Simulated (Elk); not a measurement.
Worked example: self-consistent single point of HfS₂ (P-3m1, 3 atoms in the cell) in Elk.

Method: PBE+U, all-electron FP-LAPW, Elk's shipped species files, APW+lo basis with extra local orbitals run with Elk.

```
CELL_PARAMETERS angstrom
      3.61709     0.00000     0.00000
     -1.80855     3.13250     0.00000
      0.00000     0.00000     6.01802
ATOMIC_POSITIONS crystal
  Hf 0.00000 0.00000 0.00000
  S  0.66667 0.33333 0.76395
  S  0.33333 0.66667 0.23605
```

Reference input (self-consistent single point, DFT, PBE, all-electron FP-LAPW, Elk's shipped species files, APW+lo basis with extra local orbitals): xctype = 20; rgkmax = 8; stype = 0; swidth = 0.0001 Ha; ngridk = 7 7 4; tforce = true; gmaxvr = 18 1/bohr; lmaxapw = 10; lmaxo = 8; nxlo = 2; lorbcnd = true; lradstp = 2. This run's input differs from it in these lines:

```diff
@@ -45,2 +45,6 @@
 
+dft+u
+  1 1   : dftu, inpdftu
+  1 2  0.257245  0.000000   : is, l, U, J
+
 scale
```

Output, abridged:

```
│ Self-consistent loop started │
│ Loop number : 1 │
 total energy                :     -15893.7235081
│ Loop number : 2 │
 total energy                :     -15888.5305332
RMS change in Kohn-Sham potential (target) :   0.2974945246     (  0.1000000000E-05)
Absolute change in total energy (target)   :    5.192974900     (  0.1000000000E-03)
│ Loop number : 3 │
 total energy                :     -15887.8301913
RMS change in Kohn-Sham potential (target) :   0.2998306157     (  0.1000000000E-05)
Absolute change in total energy (target)   :    1.998585635     (  0.1000000000E-03)
│ Loop number : 4 │
   [... lines left out ...]
Absolute change in total energy (target)   :   0.2241374386E-04 (  0.1000000000E-03)
│ Loop number : 20 │
 total energy                :     -15896.3428734
RMS change in Kohn-Sham potential (target) :   0.5064240629E-06 (  0.1000000000E-05)
Absolute change in total energy (target)   :   0.1508432306E-03 (  0.1000000000E-03)
│ Loop number : 21 │
 total energy                :     -15896.3428623
RMS change in Kohn-Sham potential (target) :   0.2720421845E-06 (  0.1000000000E-05)
Absolute change in total energy (target)   :   0.4880488086E-04 (  0.1000000000E-03)
Convergence targets achieved

│ Loop number : 22 │

Energies :
 Fermi                       :     0.204850175143
 DFT+U                       :     0.962449275123E-02
 total energy                :     -15896.3428351

Density of states at Fermi energy :   0.8610413729E-05
 (states/Hartree/unit cell)

Estimated indirect band gap :   0.7158400578E-01
 from k-point      2 to k-point     24
Estimated direct band gap   :   0.1015118613
 at k-point     14

Charges :
 core                        :    66.00000000
 valence                     :    38.00000000
 interstitial                :    6.579300879
 muffin-tins (core leakage)
  species :    1 (Hf)
   atom    1                 :    69.53480545     (  0.2809435344E-05)
  species :    2 (S)
   atom    1                 :    13.94294683     (  0.3088455211E-03)
   [... lines left out ...]
   total force               :    -0.00000000    0.00000000   -0.03704868
   total magnitude           :     0.03704868
  atom :    2
   Hellmann-Feynman          :    -0.00000000   -0.00000000    0.38629939
   IBS                       :     0.00000000    0.00000000   -0.34925071
   total force               :     0.00000000   -0.00000000    0.03704868
   total magnitude           :     0.03704868
```

The run converged in 22 iterations. The count includes the last loop, which Elk runs after its targets are met. Against the reference run the gap on the mesh goes from 1.205 to 1.948 eV.

The starting cell comes from a database of computed structures (which also holds hypothetical and non-ambient phases and stackings), without a prior relaxation at this level. Its lattice was rescaled by a random factor within 2.5 % of one. Spin-orbit coupling is off. Spin polarisation is off. The printed forces are unchecked at these settings and shouldn't be relied on, least of all with U on. The U value is a test value, and with U on an open shell several self-consistent states can exist. Values depend on the basis (sphere radii, cutoffs, local orbitals), which need not be converged.

Cost on one core of a shared machine: roughly 2 min.
